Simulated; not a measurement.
Band offset of GaAs/InP (11-20) on GaAs by the potential line-up, from a (11-20) superlattice of 7 layers of GaAs and 7 of InP (both in the wurtzite type), in-plane lattice that of GaAs; the cell holds Ga14As14In14P14 (GaAs and InP held in this type, which need not be the stable form). Offsets are the edge of InP less that of GaAs.

Levels used, each named beside its values: PBE (plane waves to 420 eV, PAW); HSE06 (plane waves to 420 eV, PAW). Geometries and values that name no level are of the first. Spin–orbit coupling is left out; PBE gaps are too small against experiment. Its k-point mesh 5×5×1, Fermi–Dirac width 0.01 eV. HSE06 ran on meshes of its own (3×3×1, 3×3×5); its edges and gaps are taken over the mesh and over extra points off it, mostly where PBE has its edges.

```csv
quantity (eV),GaAs,InP
valence edge over the bulk's mean potential (HSE06),1.297,3.328
conduction edge over the same (HSE06),2.305,4.731
```

In the superlattice the mean electrostatic potential energy in InP lies -2.240 eV against that in GaAs (PBE).

Q: Work out the offsets and the type of alignment.

A: Valence: 3.328 − (1.297) + (-2.240) = -0.209 eV. Conduction: 4.731 − (2.305) + (-2.240) = +0.186 eV. The junction is type I (straddling).
